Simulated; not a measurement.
Consider a (10-10) superlattice of 1 layers of GaN and 7 of ZnO (both in the wurtzite type), in-plane lattice that of GaN; the cell holds Ga2N2Zn14O14.

The numbers are results of PBE (plane waves to 420 eV, PAW), not measurements. Spin–orbit coupling is left out; PBE gaps are too small against experiment. Its k-point mesh 7×5×1, Fermi–Dirac width 0.01 eV.

Problem. Predict its period and gap.

Solution. 
```
Item                                                                                              Value
----------------------------------------------------------------------  -------------------------------
period                                                                                          22.97 Å
in-plane lattice vector                                                                         3.218 Å
strain of bulk ZnO held on this lattice, in plane and along the normal  -1.87 and -0.95 %, then +1.53 %
PBE gap of the superlattice over the mesh and listed points off it                              0.66 eV
```
